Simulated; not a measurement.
# GaP under load (space group P6_3mc): band-edge transport data

Data:

```yaml
crystal:
  lattice:
    - [3.87968, 0.00000, 0.00000]
    - [-1.93984, 3.35990, 0.00000]
    - [0.00000, 0.00000, 6.39103]
  atoms:
    - { symbol: Ga, position: [0.33333, 0.66667, 0.00041] }
    - { symbol: Ga, position: [0.66667, 0.33333, 0.50041] }
    - { symbol: P, position: [0.33333, 0.66667, 0.37459] }
    - { symbol: P, position: [0.66667, 0.33333, 0.87459] }
```

Level of theory: r2SCAN with spin-orbit coupling, rigid bands (plane waves, PAW). Condition of this run: hydrostatic pressure of -2.8 GPa (compression positive) (the target of the relaxation). How the cell was made: cell and atoms relaxed with PBEsol, then loaded as said.

The band gap is 1.62 eV and the electron conductivity mass (300 K, dilute) comes out as 0.159 (x), 0.159 (y), 0.68 (z) mₑ. The hole conductivity mass (300 K, dilute) is 0.60 (x), 0.60 (y), 0.94 (z) mₑ and the effective density of states N_c (300 K) is 4.6e18 cm⁻³. The effective density of states N_v (300 K) is 1.4e19 cm⁻³ and the density-of-states mass, electrons comes out as 0.32 mₑ. The density-of-states mass, holes is 0.66 mₑ and the Seebeck coefficient, n-type 1e19 cm⁻³, 300 K is -282 μV/K. The Seebeck coefficient, p-type 1e19 cm⁻³, 300 K is 285 μV/K and the best p-type power factor at 300 K for τ = 10 fs (best axis; densities from 1e16 to 1e21 cm⁻³ tried, whether or not they can be reached) is 6.9 μW/(cm·K²) at 1e20 cm⁻³.

Rigid bands; masses and Seebeck coefficients take one relaxation time τ for all states and one kind of carrier; polarons and phonon drag are left out. Geometry: cell and atoms relaxed with PBEsol.

GaP under load (space group P6_3mc) is not the form stable at room temperature and pressure; it is a metastable, high-pressure, high- or low-temperature or hypothetical form.
